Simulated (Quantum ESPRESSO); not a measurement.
## A self-consistent single point of a (001) slab of Hf (cut from a parent of space group no. 194; 4 atoms in the cell) with Quantum ESPRESSO

Computed with PBE, SSSP 1.1.2 efficiency (PBE) pseudopotentials (plane waves; Quantum ESPRESSO).

The input file:

```fortran
&CONTROL
  calculation = 'scf',
  prefix = 'hf',
  outdir = './out',
  pseudo_dir = './',
  tprnfor = .true.,
  tstress = .true.,
/
&SYSTEM
  ibrav = 0,
  nat = 4,
  ntyp = 1,
  ecutwfc = 60,
  occupations = 'smearing',
  smearing = 'gauss',
  degauss = 0.0036749,
/
&ELECTRONS
  conv_thr = 1.0d-9,
  mixing_beta = 0.4,
/
ATOMIC_SPECIES
Hf   178.4900  Hf-sp.oncvpsp.upf
CELL_PARAMETERS {bohr}
   6.127437644     0.000000000     0.000000000
  -3.063718822     5.306516660     0.000000000
   0.000000000     0.000000000    36.977404916
ATOMIC_POSITIONS {crystal}
Hf    0.333333333    0.666666667    0.306629000
Hf    0.666666667    0.333333333    0.435541000
Hf    0.333333333    0.666666667    0.564459000
Hf    0.666666667    0.333333333    0.693371000
K_POINTS {automatic}
9 9 1  0 0 0
```

Output, abridged:

```
     Message from routine setup:
     using ibrav=0 with symmetry is DISCOURAGED, use correct ibrav instead
     G-vector sticks info
     --------------------
     sticks:   dense  smooth     PW     G-vecs:    dense   smooth      PW
     Sum         625     625    187                75435    75435   12189

     bravais-lattice index     =            0
     lattice parameter (alat)  =       6.1274  a.u.
     unit-cell volume          =    1202.3333 (a.u.)^3
     number of atoms/cell      =            4
     number of atomic types    =            1
     number of electrons       =        48.00
     number of Kohn-Sham states=           29
     kinetic-energy cutoff     =      60.0000  Ry
     charge density cutoff     =     240.0000  Ry
     scf convergence threshold =      1.0E-09
     mixing beta               =       0.4000
     number of iterations used =            8  plain     mixing
     Exchange-correlation= PBE
                           (   1   4   3   4   0   0   0)

     crystal axes: (cart. coord. in units of alat)
               a(1) = (   1.000000   0.000000   0.000000 )
               a(2) = (  -0.500000   0.866025   0.000000 )
               a(3) = (   0.000000   0.000000   6.034726 )

     reciprocal axes: (cart. coord. in units 2 pi/alat)
               b(1) = (  1.000000  0.577350 -0.000000 )
               b(2) = (  0.000000  1.154701  0.000000 )
               b(3) = (  0.000000 -0.000000  0.165708 )

     ./Hf-sp.oncvpsp.upf
     Pseudo is Norm-conserving + core correction, Zval = 12.0
     Using radial grid of 1656 points,  8 beta functions with:

     atomic species   valence    mass     pseudopotential
     Hf               12.00   178.49000     Hf( 1.00)

     12 Sym. Ops., with inversion, found

   Cartesian axes

     site n.     atom                  positions (alat units)
         1        Hf     tau(   1) = (  -0.0000000   0.5773503   1.8504219  )
         2        Hf     tau(   2) = (   0.5000000   0.2886751   2.6283704  )
         3        Hf     tau(   3) = (  -0.0000000   0.5773503   3.4063552  )
         4        Hf     tau(   4) = (   0.5000000   0.2886751   4.1843037  )

     number of k points=    12  Gaussian smearing, width (Ry)=  0.0037
                       cart. coord. in units 2pi/alat
        k(    1) = (   0.0000000   0.0000000   0.0000000), wk =   0.0246914
        k(    2) = (   0.0000000   0.1283001   0.0000000), wk =   0.1481481
        k(    3) = (   0.0000000   0.2566001   0.0000000), wk =   0.1481481
   [... 9 lines left out ...]

     Dense  grid:    75435 G-vectors     FFT dimensions: (  32,  32, 192)

     Initial potential from superposition of free atoms

     starting charge      47.9926, renormalised to      48.0000

     negative rho (up, down):  8.331E-06 0.000E+00

     Self-consistent Calculation

     iteration #  1     ecut=    60.00 Ry     beta= 0.40
     Davidson diagonalization with overlap
     ethr =  1.00E-02,  avg # of iterations =  2.4

     total energy              =    -449.78646472 Ry
     estimated scf accuracy    <       2.47282667 Ry

     iteration #  2     ecut=    60.00 Ry     beta= 0.40
     Davidson diagonalization with overlap
     ethr =  5.15E-03,  avg # of iterations =  7.7

     total energy              =    -448.35359656 Ry
     estimated scf accuracy    <      81.97002467 Ry

     iteration #  3     ecut=    60.00 Ry     beta= 0.40
     Davidson diagonalization with overlap
     ethr =  5.15E-03,  avg # of iterations =  6.3

     total energy              =    -451.09653139 Ry
     estimated scf accuracy    <       3.63528524 Ry

   [... 15 blocks of this kind left out ...]

     iteration # 19     ecut=    60.00 Ry     beta= 0.40
     Davidson diagonalization with overlap
     ethr =  3.85E-12,  avg # of iterations =  3.2

     total energy              =    -451.16506432 Ry
     estimated scf accuracy    <          1.7E-09 Ry

     iteration # 20     ecut=    60.00 Ry     beta= 0.40
     Davidson diagonalization with overlap
     ethr =  3.59E-12,  avg # of iterations =  2.6

     End of self-consistent calculation

          k = 0.0000 0.0000 0.0000 (  9397 PWs)   bands (ev):

   -57.0077 -57.0077 -56.5008 -56.4670 -25.7937 -25.7527 -25.3210 -25.3210
   -25.3207 -25.3207 -25.2812 -24.9084 -24.8906 -24.8906 -24.8264 -24.8264
    -1.4506  -0.4649   0.7576   1.6475   5.2793   5.3851   5.9380   5.9440
     6.4317   6.4321   6.4981   6.4983   6.6706

          k = 0.0000 0.1283 0.0000 (  9477 PWs)   bands (ev):

   -57.0043 -57.0043 -56.4966 -56.4645 -25.7774 -25.7438 -25.3918 -25.3812
   -25.3348 -25.3345 -25.2648 -24.9670 -24.9070 -24.8916 -24.8772 -24.8365
    -1.1049  -0.1316   1.0955   1.9976   5.1647   5.2320   5.5816   5.8649
     5.9854   6.1128   6.4798   6.6805   6.7761

   [... 10 blocks of this kind left out ...]

     the Fermi energy is     5.3476 ev

!    total energy              =    -451.16506432 Ry
     estimated scf accuracy    <          3.6E-12 Ry
     smearing contrib. (-TS)   =      -0.00056877 Ry
     internal energy E=F+TS    =    -451.16449556 Ry

     The total energy is F=E-TS. E is the sum of the following terms:
     one-electron contribution =   -1428.22671042 Ry
     hartree contribution      =     713.33684898 Ry
     xc contribution           =    -113.66594117 Ry
     ewald contribution        =     377.39130705 Ry

     convergence has been achieved in  20 iterations

     Forces acting on atoms (cartesian axes, Ry/au):

     atom    1 type  1   force =    -0.00000000    0.00000000    0.02764367
     atom    2 type  1   force =     0.00000000    0.00000000   -0.03506197
     atom    3 type  1   force =     0.00000000    0.00000000    0.03506197
     atom    4 type  1   force =     0.00000000    0.00000000   -0.02764367

     Total force =     0.063143     Total SCF correction =     0.000006

          total   stress  (Ry/bohr**3)                   (kbar)     P=      -30.90
  -0.00022008  -0.00000000   0.00000000          -32.38       -0.00        0.00
  -0.00000000  -0.00022008   0.00000000           -0.00      -32.38        0.00
   0.00000000   0.00000000  -0.00019002            0.00        0.00      -27.95

   JOB DONE.
```

The run converged in 20 iterations.

The starting cell comes from a database of computed structures (which also holds hypothetical and non-ambient phases and stackings), without a prior relaxation at this level. The slab is cut from that crystal, and its faces are unrelaxed. Its lattice was rescaled in the plane by a random factor within 2.5 % of one.

Cost on one core of a shared machine: roughly 80 s.
